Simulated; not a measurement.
# OH on the 1x1 (101) surface of tetragonal HfO2 (a metastable polymorph) (cut with top plane O), one in a 2x1 cell, started at the site 'bridge Hf-O (span 2.0 Å)'

Host crystal: tetragonal HfO2, with a band gap (PBE, scalar-relativistic without spin-orbit coupling).

Method: PBE (plane waves to 420 eV, PAW).

Model: 38-atom slab, 7.6 Å thick at the start under the adsorbate (thin: gaps and levels are the slab's own), 3x3x1 mesh, Fermi-Dirac 0.01 eV, dipole correction, 16 atoms held, the rest relaxed; no symmetry held; spin-polarised, ending with about 1.0 μB a cell; orders that need a larger cell were not tried, no spin-orbit, no U, no dispersion correction. At the end it is bonded to Hf. In PBE this state lies 0.34 eV over the lowest of the starts that converged ('over O at depth 1.5 Å', where the adsorbate broke or entered a bond of the host).

The adsorption energy of the OH, which stays whole (O–H 0.974 Å) and sits 2.08 Å from Hf and 2.26 Å from the nearest host O, against H2O(g) − ½ H2(g) comes out as 37.2 kcal/mol. The change of the step from the bottom to the top vacuum level, against the clean slab is 0.064 eV. The energy released by relaxation comes out as 1.36 eV and the height of the binding atom over the mean of the host atoms within 0.3 Å of the top one is 0.631 Å. The magnetic moment of the cell comes out as 1.00 μB. The largest move of a host atom is 0.87 Å.

A negative adsorption energy means that the adsorbate is more stable on the surface than in its reference.
